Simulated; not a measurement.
System: SiF4 (I-43m, No. 217, 5 atoms in the cell; start mp-1818). Method: r²SCAN+rVV10 (PAW).

Run with plane-wave cutoff 560 eV, 10×10×10 k mesh, Fermi–Dirac smearing 0.01 eV, scalar-relativistic PAW data made under PBE.

Cell (relaxed at this level):

```cif
data_F4Si
_chemical_formula_sum 'Si1 F4'
_space_group_name_H-M_alt 'P 1'
_space_group_IT_number 1
_cell_length_a 4.53809
_cell_length_b 4.53809
_cell_length_c 4.53809
_cell_angle_alpha 109.471
_cell_angle_beta 109.471
_cell_angle_gamma 109.471
loop_
_space_group_symop_operation_xyz
  'x, y, z'
loop_
_atom_site_label
_atom_site_type_symbol
_atom_site_fract_x
_atom_site_fract_y
_atom_site_fract_z
_atom_site_occupancy
Si1 Si 0.00000 0.00000 0.00000 1
F1 F 0.00000 0.65579 0.00000 1
F2 F 0.34421 0.34421 0.34421 1
F3 F 0.65579 0.00000 0.00000 1
F4 F 0.00000 0.00000 0.65579 1
```

What does this level give for the band gap?


- band gap = 8.80 eV (on the SCF k mesh)

Note: the relaxation could not lower the start's symmetry, so the cell can be a saddle point above a distorted one.

The computed numbers hold no vibrational or temperature effects.

Cost on a shared machine: very roughly 50 core-seconds.

A start named mp-… is a Materials Project structure, which need not be a measured phase.

The program is a first-principles code.
